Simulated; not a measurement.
Consider TiPt3 in the Cu3Au type structure (space group Pm-3m, No. 221; a = 3.948 Å; relaxed with 0.1 eV smearing). Axes: x, y, z lie along the cube axes.

Method: plane-wave PAW DFT at the PBE level (unnamed code 420 eV), scalar-relativistic without spin-orbit coupling.

It is then changed as follows: a pure shear with ε_xy = ε_yx = 0.0200; the atoms relax in the strained cell.

Predict the stress tensor and what it implies for the stiffness.

Stress of the strained cell less that of the base (GPa, compression positive):
```
    0.8    -5.4     0.0
   -5.4     0.8     0.0
    0.0     0.0    -0.2
```

Then −Δσ/γ with γ = 2ε = 0.0400 gives secant stiffness values (nonlinear terms included at this strain): C66 ≈ 136 GPa.

As a check, the harmonic strain energy −½ V₀ Δσ:ε is 10 meV/atom; the computed energy rise is 10 meV/atom.

No phonon test of stability was made. All final runs are without spin polarisation.
